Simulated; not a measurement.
We consider NbPd (R-3m, No. 166; start mp-1220332), described by PBE (plane waves, PAW).

Input file:

Input:
```yaml
crystal:
  lattice:
    - [1.4372494705, 0.8297962009, 4.7293978734]
    - [-1.4372494705, 0.8297962009, 4.7293978734]
    - [0.0, -1.6595929053, 4.7293977851]
  atoms:
    - { symbol: Nb, position: [0.0, 0.0, 0.0] }
    - { symbol: Pd, position: [0.5, 0.5, 0.5] }
basis:
  ecutwfc: 520
  ecutrho_ratio: 4
  xc_grid: 2
kpoints:
  mp_grid: { grid: [22, 22, 22] }
hamiltonian:
  xc: pbe
  dispersion: none
  pseudopotentials: { kind: paw }
scf:
  occupations: { method: fermi_dirac, width: 0.05 }
output:
  forces: true
  stress: true
  eigenvalues: true
relax:
  f_tol: 0.004
  escape_saddle: false
  max_steps: 80
  cell: { stress_tol: 0.02, fix: [volume] }
```

The run printed, among other lines:

```
Relaxation: its limit of steps is 80 (relax.max_steps)
Crystal: 2 atoms, lattice volume = 33.842 Å³
Basis set: ecut = 520 eV, 923 PW (Γ), FFT grids on a1−a3, a2−a3, a3, exchange–correlation on 48×48×80 points (8 copies of the dense FFT grid, shifted against one another)
Bands: 20, of which v1, the nominal top of the filled ones, is band 16 counted from 1 (15 counted from 0)
Symmetry: 12 space group operations
Space group: R-3m (ITA 166), of the structure as read, at distance tolerance 3.2e-5 Å
k-points: 1024 of 10648
Functional: x = pbe(κ = 0.804, μ = 0.2195149727645171), c = pbe(β = 0.06672455060314922)
SCF iter   1: F=—  HF=-11525.412513 eV  |F-HF|=—  |Δ(HF+E_count)|=         —  Δρ=3.37e-3  dr2=1.43e-3
SCF iter   2: F=—  HF=-11525.413228 eV  |F-HF|=—  |Δ(HF+E_count)|=   7.15e-4  Δρ=1.84e-3  dr2=4.25e-4
  ...
SCF 1 converged in 6 iterations: F = -11525.413306 eV  dr2 = 2.69e-9
Crystal: 2 atoms, lattice volume = 33.842 Å³
Initial density: handed on by an earlier stage of this run
SCF 2 converged in 6 iterations: F = -11525.413316 eV  dr2 = 6.62e-11
Crystal: 2 atoms, lattice volume = 33.842 Å³
SCF 3 converged in 6 iterations: F = -11525.413330 eV  dr2 = 1.37e-11
Crystal: 2 atoms, lattice volume = 33.842 Å³
SCF iter   6: F=-11525.413329 eV  HF=-11525.413329 eV  |F-HF|=3.64e-12  |Δ(HF+E_count)|=    0.00e0  Δρ=1.90e-9  dr2=9.03e-16
SCF iter   7: F=-11525.413329 eV  HF=-11525.413329 eV  |F-HF|=1.82e-12  |Δ(HF+E_count)|=  1.82e-12  Δρ=7.68e-10  dr2=1.54e-16
SCF 4 converged in 7 iterations: F = -11525.413329 eV  dr2 = 1.54e-16
SCF converged after 7 iterations
Free energy (F): -11525.413329 eV
Internal energy: -11525.399338 eV  (E = F + TS)
E sigma→0 (E₀):  -11525.406334 eV
Fermi energy:    18.430113 eV
--- Stress (GPa, compression-positive) ---
       -3.353962       0.000000      -0.000000
        0.000000      -3.353962       0.000000
       -0.000000       0.000000      -3.354333
  P = ⅓ Tr σ = -3.3541 GPa (-33.541 kbar)
```

The cell is one volume of an energy–volume scan, off the minimum.

Note: the run has no spin polarisation, so it can have missed a magnetic state. Note: the relaxation could not lower the start's symmetry, so the cell can be a saddle point above a distorted one.

Computing time: about 3 core-minutes (a rough figure).

A start named mp-… is a Materials Project structure, which can be a computed phase never made.

The program is an electronic-structure code.
